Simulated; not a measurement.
Consider a periodic stack without vacuum, fcc Pt (1 1 0) on wurtzite AlN (0 0 1) (film strained to the substrate, started from cuts of the bulks and a machine-learned relaxation; slabs Al30N30 and Pt32, which can lie off the formulas): substrate slab Al30N30, film Pt32, surface cells [[-1, 2], [-2, -1]] and [[2, 1], [0, 2]], film strained by -3.4 and -1.4 %, outermost planes N/Al and Pt/Pt as cut, which need not be the usual terminations and can put a slab off its formula. Its start:

```
CELL_PARAMETERS angstrom
      8.28187     0.00000    -0.01622
      1.77469     5.12308    -0.02604
      1.07955    -1.23195    27.47404
ATOMIC_POSITIONS crystal
  Al 0.37995 0.42438 0.05989
  Al 0.78142 0.21900 0.05427
  Al 0.18416 0.01704 0.05742
  Al 0.58814 0.81536 0.05456
  Al 0.98800 0.61953 0.05928
  Al 0.57096 0.52310 0.14845
  Al 0.96735 0.32134 0.14878
  Al 0.36983 0.12004 0.14882
  Al 0.76704 0.92520 0.14837
  Al 0.16835 0.72319 0.14813
  N  0.37467 0.44867 0.13007
  N  0.77213 0.24927 0.12600
  N  0.17218 0.05325 0.12862
  N  0.57350 0.84861 0.12626
  N  0.96932 0.65067 0.12969
  N  0.58167 0.48168 0.03519
  N  0.98698 0.28310 0.03936
  N  0.38803 0.08354 0.04017
  N  0.79409 0.87517 0.03537
  N  0.18679 0.68444 0.04503
  Al 0.35340 0.48291 0.23926
  Al 0.75273 0.28286 0.24013
  Al 0.15308 0.08297 0.23965
  Al 0.55324 0.88289 0.23998
  Al 0.95244 0.68334 0.23930
  Al 0.53735 0.57487 0.33040
  Al 0.93764 0.37429 0.33053
  Al 0.33781 0.17353 0.33070
  Al 0.73716 0.97401 0.33086
  Al 0.13746 0.77417 0.33003
  N  0.34147 0.50124 0.30963
  N  0.74106 0.30176 0.31021
  N  0.14137 0.10251 0.30984
  N  0.54135 0.90223 0.30993
  N  0.94051 0.70232 0.30966
  N  0.55811 0.54421 0.21865
  N  0.95570 0.34339 0.21896
  N  0.35760 0.14261 0.21893
  N  0.75552 0.94573 0.21858
  N  0.15649 0.74421 0.21888
  Al 0.32244 0.53264 0.42063
  Al 0.71966 0.33407 0.42130
  Al 0.12071 0.13238 0.42189
  Al 0.52140 0.93088 0.42292
  Al 0.92218 0.73246 0.42138
  Al 0.50059 0.62335 0.51918
  Al 0.89667 0.42666 0.51371
  Al 0.30299 0.22229 0.51322
  Al 0.70890 0.01918 0.51392
  Al 0.11103 0.81878 0.51477
  N  0.31080 0.54574 0.48937
  N  0.70405 0.35125 0.49059
  N  0.10475 0.15159 0.49202
  N  0.50920 0.94706 0.49337
  N  0.91254 0.74804 0.49091
  N  0.52521 0.59531 0.40018
  N  0.92482 0.39354 0.40073
  N  0.32554 0.19185 0.40101
  N  0.72444 0.99332 0.40104
  N  0.12531 0.79410 0.40017
  Pt 0.00248 0.12582 0.64852
  Pt 0.00168 0.62831 0.64877
  Pt 0.50063 0.37945 0.65024
  Pt 0.50082 0.87653 0.64991
  Pt 0.26104 0.24371 0.60085
  Pt 0.26794 0.74021 0.59262
  Pt 0.76000 0.49278 0.59643
  Pt 0.75659 0.99459 0.60009
  Pt 0.98325 0.65647 0.75551
  Pt 0.98295 0.15586 0.75532
  Pt 0.48263 0.90592 0.75539
  Pt 0.48226 0.40745 0.75572
  Pt 0.24133 0.76454 0.70046
  Pt 0.24043 0.26573 0.70417
  Pt 0.74299 0.01451 0.70353
  Pt 0.74304 0.51392 0.70204
  Pt 0.96695 0.20982 0.86282
  Pt 0.96823 0.70958 0.86226
  Pt 0.46209 0.46285 0.86207
  Pt 0.46264 0.96109 0.86201
  Pt 0.22319 0.30624 0.80970
  Pt 0.22355 0.80585 0.80802
  Pt 0.72440 0.55300 0.80834
  Pt 0.72400 0.05377 0.80898
  Pt 0.93060 0.77645 0.96693
  Pt 0.95111 0.26262 0.96603
  Pt 0.44571 0.01749 0.96678
  Pt 0.46258 0.51416 0.96765
  Pt 0.20665 0.86352 0.91560
  Pt 0.20725 0.37256 0.91758
  Pt 0.70288 0.11630 0.91322
  Pt 0.70823 0.61342 0.91289
```

The start was prepared with a machine-learned potential, and the result is one local minimum, with the in-plane cell held and forces under 0.04 eV/Å; the film can end far from its bulk form.

Method: PBE (plane waves to 420 eV, PAW). Spin–orbit coupling is left out; the runs are not spin-polarised; PBE gaps are too small against experiment. Its k-point mesh 4×5×1, Fermi–Dirac width 0.05 eV.

**Question.** Predict the relaxed interface.

**Answer.** 
- interface area = 42.4 Å²
- period = 27.49 Å
- heights between the nearest atoms of the two slabs at the two interfaces = 2.13 and 1.71 Å
- Al–Pt contacts across the interfaces within 1.22 times the sum of covalent radii = 11, mean 2.75 Å
- N–Pt contacts across the interfaces within 1.22 times the sum of covalent radii = 5, mean 2.16 Å
- estimate of the barrier = withheld, since the two interfaces are unlike
- slope of the mean potential energy in the substrate = -1.3 MV/cm × e
